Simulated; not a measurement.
Structure of liquid or glassy (it is in mid-quench) germanium telluride (Ge$_{10}$Te$_{40}$) (periodic cell): The frame is taken from the quench, at a set temperature of 517 K (mean kinetic temperature of the ramp that ends there 502 K), run with the CHGNet potential and a short-range wall. The volume is set by the preparation, not predicted. It is a model cell: composition and starting density were chosen by hand, and all elements were melted together. Levels lie close to the Fermi energy in this frame, and no moments were tried. The stretch lasted under a few ps.

```yaml
crystal:
  lattice:
    - [11.96218, 0.00000, 0.00000]
    - [0.00000, 11.96218, 0.00000]
    - [0.00000, 0.00000, 11.96218]
  atoms:
    - { symbol: Ge, position: [0.60472, 0.55473, 0.86085] }
    - { symbol: Ge, position: [0.75492, 0.04894, 0.02043] }
    - { symbol: Ge, position: [0.15482, 0.78465, 0.97291] }
    - { symbol: Ge, position: [0.88606, 0.98596, 0.34725] }
    - { symbol: Ge, position: [0.25338, 0.99170, 0.41639] }
    - { symbol: Ge, position: [0.01121, 0.28831, 0.51818] }
    - { symbol: Ge, position: [0.18547, 0.29912, 0.20774] }
    - { symbol: Ge, position: [0.99284, 0.51531, 0.78786] }
    - { symbol: Ge, position: [0.58944, 0.60917, 0.35206] }
    - { symbol: Ge, position: [0.44076, 0.10637, 0.83316] }
    - { symbol: Te, position: [0.28317, 0.41053, 0.01265] }
    - { symbol: Te, position: [0.75260, 0.38221, 0.00934] }
    - { symbol: Te, position: [0.41243, 0.54758, 0.50702] }
    - { symbol: Te, position: [0.29973, 0.06959, 0.98946] }
    - { symbol: Te, position: [0.87684, 0.53685, 0.33492] }
    - { symbol: Te, position: [0.64871, 0.12477, 0.46450] }
    - { symbol: Te, position: [0.65418, 0.68311, 0.69827] }
    - { symbol: Te, position: [0.22317, 0.84594, 0.22914] }
    - { symbol: Te, position: [0.85245, 0.70125, 0.86681] }
    - { symbol: Te, position: [0.89291, 0.21728, 0.34575] }
    - { symbol: Te, position: [0.82923, 0.91247, 0.63489] }
    - { symbol: Te, position: [0.88813, 0.17233, 0.77931] }
    - { symbol: Te, position: [0.64803, 0.99972, 0.81994] }
    - { symbol: Te, position: [0.20364, 0.76384, 0.45872] }
    - { symbol: Te, position: [0.61717, 0.21647, 0.12934] }
    - { symbol: Te, position: [0.59979, 0.60036, 0.10620] }
    - { symbol: Te, position: [0.38448, 0.48014, 0.24491] }
    - { symbol: Te, position: [0.16274, 0.88944, 0.78773] }
    - { symbol: Te, position: [0.02503, 0.97662, 0.97975] }
    - { symbol: Te, position: [0.67090, 0.28826, 0.69280] }
    - { symbol: Te, position: [0.01543, 0.98368, 0.54049] }
    - { symbol: Te, position: [0.17997, 0.24889, 0.82511] }
    - { symbol: Te, position: [0.48758, 0.37039, 0.80713] }
    - { symbol: Te, position: [0.02808, 0.10553, 0.18447] }
    - { symbol: Te, position: [0.60550, 0.41061, 0.43766] }
    - { symbol: Te, position: [0.22537, 0.60145, 0.85982] }
    - { symbol: Te, position: [0.10816, 0.45994, 0.35547] }
    - { symbol: Te, position: [0.22007, 0.23921, 0.45015] }
    - { symbol: Te, position: [0.43055, 0.14255, 0.28759] }
    - { symbol: Te, position: [0.87214, 0.44180, 0.60553] }
    - { symbol: Te, position: [0.63896, 0.91183, 0.35098] }
    - { symbol: Te, position: [0.73412, 0.79465, 0.05404] }
    - { symbol: Te, position: [0.02173, 0.61382, 0.04285] }
    - { symbol: Te, position: [0.85743, 0.76140, 0.28987] }
    - { symbol: Te, position: [0.48786, 0.97329, 0.14421] }
    - { symbol: Te, position: [0.41698, 0.01494, 0.63560] }
    - { symbol: Te, position: [0.17994, 0.43453, 0.69108] }
    - { symbol: Te, position: [0.43376, 0.76108, 0.58971] }
    - { symbol: Te, position: [0.35449, 0.78011, 0.04758] }
    - { symbol: Te, position: [0.96997, 0.31157, 0.94677] }
```

Level of theory: PBE-D3(BJ), scalar-relativistic without spin-orbit coupling, PAW (unnamed code default set, large-core Te) (plane waves to 420 eV). Sampling: one k-point at (1/4, 1/4, 1/4); Fermi-Dirac width 0.05 eV; no spin polarisation. One k-point is coarse where levels lie close to the Fermi energy, as here: forces can move by some tenths of an eV/Å on a denser mesh.

**Question.** What static pressure (without the ions' kinetic part) does the frame have on this sampling and cutoff?

**Answer.** 0.37 GPa

**Question.** Give the forces on the atoms.

**Answer.** 
| atom | Fx | Fy | Fz |
|---|---|---|---|
| Ge1 | 0.16 | -0.52 | 1.01 |
| Ge2 | -0.10 | 0.24 | -0.18 |
| Ge3 | -1.21 | 0.11 | 0.81 |
| Ge4 | 0.42 | 0.34 | 0.15 |
| Ge5 | 0.40 | 0.36 | 0.28 |
| Ge6 | 0.15 | -0.14 | 0.42 |
| Ge7 | 0.31 | -0.37 | 0.33 |
| Ge8 | -0.63 | -0.13 | 0.21 |
| Ge9 | -0.02 | 0.76 | -0.33 |
| Ge10 | 0.77 | 0.38 | -0.28 |
| Te11 | 0.30 | 0.25 | 0.41 |
| Te12 | -0.49 | 0.53 | 0.37 |
| Te13 | -0.16 | -0.89 | -0.52 |
| Te14 | -0.21 | 0.17 | 0.74 |
| Te15 | 0.13 | 0.08 | -0.23 |
| Te16 | -0.40 | -0.28 | 0.07 |
| Te17 | 0.07 | 0.66 | -0.86 |
| Te18 | -0.57 | -0.15 | 1.11 |
| Te19 | 0.51 | -0.32 | 0.04 |
| Te20 | -1.29 | 0.26 | -0.23 |
| Te21 | -1.03 | -0.08 | 0.37 |
| Te22 | 0.10 | -0.36 | 0.01 |
| Te23 | -0.57 | 0.02 | 0.43 |
| Te24 | 0.05 | -0.15 | 0.25 |
| Te25 | 0.69 | 0.30 | -0.63 |
| Te26 | -0.50 | -0.05 | 0.19 |
| Te27 | -0.07 | 0.02 | -0.75 |
| Te28 | -0.17 | 0.05 | -1.09 |
| Te29 | -0.27 | -0.19 | -0.51 |
| Te30 | 0.53 | -0.03 | -0.37 |
| Te31 | 0.88 | 0.36 | -0.47 |
| Te32 | 0.61 | -0.87 | -0.11 |
| Te33 | -0.74 | -0.47 | 0.11 |
| Te34 | 0.43 | -0.08 | 0.19 |
| Te35 | 0.09 | -1.04 | 0.41 |
| Te36 | 1.22 | -0.37 | -0.45 |
| Te37 | -0.46 | 0.21 | 0.08 |
| Te38 | 0.98 | -0.03 | -0.25 |
| Te39 | -0.68 | 0.38 | 0.86 |
| Te40 | -0.60 | 0.27 | 0.04 |
| Te41 | 0.03 | 0.39 | -0.03 |
| Te42 | -0.05 | 0.38 | 0.01 |
| Te43 | -0.70 | 0.22 | 0.41 |
| Te44 | 0.03 | -0.74 | -0.04 |
| Te45 | 0.82 | -0.07 | -0.05 |
| Te46 | -0.31 | -0.05 | -0.62 |
| Te47 | 0.38 | -0.07 | -1.17 |
| Te48 | 0.05 | 1.03 | 0.52 |
| Te49 | 1.07 | -0.90 | -0.53 |
| Te50 | 0.02 | 0.58 | -0.15 |
(forces in eV/Å)
